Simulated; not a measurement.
Worked example: zone-centre phonon calculation of HgTe (P3_221, 6 atoms in the cell).

Method: LDA (PW92), PAW files made with PBE (plane waves).

```
HgTe
1.0
    4.64894     0.00000     0.00000
   -2.32447     4.02610     0.00000
    0.00000     0.00000    10.37678
Hg Te
3 3
Direct
  0.68832   0.68832   0.00000
  0.31168   0.00000   0.66667
  0.00000   0.31168   0.33333
  0.51372   0.51372   0.50000
  0.48628   0.00000   0.16667
  0.00000   0.48628   0.83333
```

Reference input (self-consistent single point, DFT, LDA (PW92), plane waves, PAW files made with PBE): basis.ecutwfc = 420 eV; kpoints.mp_grid.grid = 6 6 3; hamiltonian.xc = lda; hamiltonian.pseudopotentials = {kind: paw} (the program's default PAW files); scf.occupations.method = fermi_dirac; scf.occupations.width = 0.02 eV. This run's input differs from it in these lines:

Input:
```diff
@@ -20,7 +20,7 @@
 scf:
-  occupations: { method: fermi_dirac, width: 0.02 eV }
-output:
-  forces: true
-  eigenvalues: true
-  stress: true
+  occupations: { method: fixed }
+phonons:
+  method: dfpt
+  dielectric: true
+  rigid_motions: translations
```

Log, with long lists cut:

```
SCF iter   1: F=—  HF=-61054.740030 eV  |F-HF|=—  |Δ(HF+E_count)|=         —  Δρ=2.29e-2  dr2=1.51e0  ethr=3.10e-3  ⟨swp⟩=5.0  Hψ=12044  notcnv=0  defer=459
all-band conjugate gradients solve this SCF's bands
preconditioner: auto → Resta (q_TF=auto, 2.474 Å⁻¹)
SCF iter   2: F=—  HF=-61054.374446 eV  |F-HF|=—  |Δ(HF+E_count)|=   3.66e-1  Δρ=1.10e-2  dr2=2.95e-1  ethr=1.40e-3  ⟨swp⟩=2.0  Hψ=4314  notcnv=0  defer=502
   [... lines left out ...]
SCF iter   7: F=—  HF=-61054.279979 eV  |F-HF|=—  |Δ(HF+E_count)|=   2.24e-4  Δρ=6.26e-6  dr2=8.60e-8  ethr=9.87e-10  ⟨swp⟩=2.0  Hψ=5741  notcnv=0  defer=470
SCF iter   8: F=—  HF=-61054.279979 eV  |F-HF|=—  |Δ(HF+E_count)|=   1.42e-8  Δρ=1.60e-6  dr2=7.65e-9  ethr=7.96e-11  ⟨swp⟩=2.0  Hψ=5706  notcnv=0  defer=470
SCF iter   9: F=—  HF=-61054.279979 eV  |F-HF|=—  |Δ(HF+E_count)|=  2.18e-11  Δρ=4.83e-7  dr2=5.02e-10  ethr=7.09e-12  ⟨swp⟩=2.0  Hψ=5706  notcnv=0  defer=470
SCF iter  10: F=-61054.279979 eV  HF=-61054.279979 eV  |F-HF|=7.28e-12  |Δ(HF+E_count)|=  4.37e-11  Δρ=8.45e-8  dr2=1.76e-11  ethr=1.00e-12  ⟨swp⟩=19.0  Hψ=27244  notcnv=0
SCF 1 converged in 10 iterations: F = -61054.279979 eV  dr2 = 1.76e-11
DFPT response loops at Γ: preconditioner auto → Resta (q_TF=auto, 2.474 Å⁻¹)  ε∞=9.6 (no band partly filled) …
the run's response loops start from zero, take more passes and end by a threshold …
── the response to a field inside a basis, on 12×12×6 k-points: an SCF that follows is theirs, and a resumed run solves both again ──
── the response to a field inside a basis, on 6×6×4 k-points: an SCF that follows is theirs, and a resumed run solves both again ──
   [... lines left out ...]
Crystal: 6 atoms, lattice volume = 194.223 Å³
WARN: field response: inside a basis, on 6×6×4 points, memory doesn't hold the 12×12×6 that were asked …
WARN: field response: ε∞ stands inside a basis, on 6×6×4 points …
Free energy (F): -61054.279979 eV
Fermi energy:    8.821747 eV
   [... lines left out ...]
         11.26      1             0.7354
         28.10      1             0.0000
         29.04      1             0.0498
   [... 12 lines left out ...]
  optical modes at Γ + LO–TO along q̂ = [0.0000, 0.0000, 1.0000]:
      ω (cm⁻¹)  modes    IR ((D/Å)²/amu)
         18.57      1             0.1882
         28.10      1             0.0000
         29.04      2             0.0996
   [... 7 lines left out ...]
```

The ground state converged in 10 iterations; with the second SCF, for the field response, the run took 15 in all.

Summary of the result:
- Free energy E − TS (on the zero of these files): -61054.2800 eV
- Top of the valence band (on the code's own zero): 8.82 eV
- Gap on the k-point mesh: 0.65 eV
- Zone-centre frequencies (cm⁻¹; negative means imaginary): 0, 0, 0, 11, 28, 29, 29, 45, 45, 48, 55, 55, 105, 115, 115, 164, 164, 170
- ε∞ on the field response's own 6×6×4 k-point mesh, which may be far from converged in small-gap cells (xx, yy, zz): 13.7, 13.7, 19.2
- Born charges at this mesh (mean of the diagonal, e): Hg 2.22, Hg 2.22, Hg 2.22, Te -2.22, Te -2.22, Te -2.22

The starting cell comes from a database of computed structures (which also holds hypothetical and non-ambient phases and stackings), without a prior relaxation at this level. Its lattice was rescaled by up to half a per cent. Spin-orbit coupling is off. The frequencies listed for the zone centre hold no LO-TO term.

Cost on one core of a shared machine: roughly 10 min.
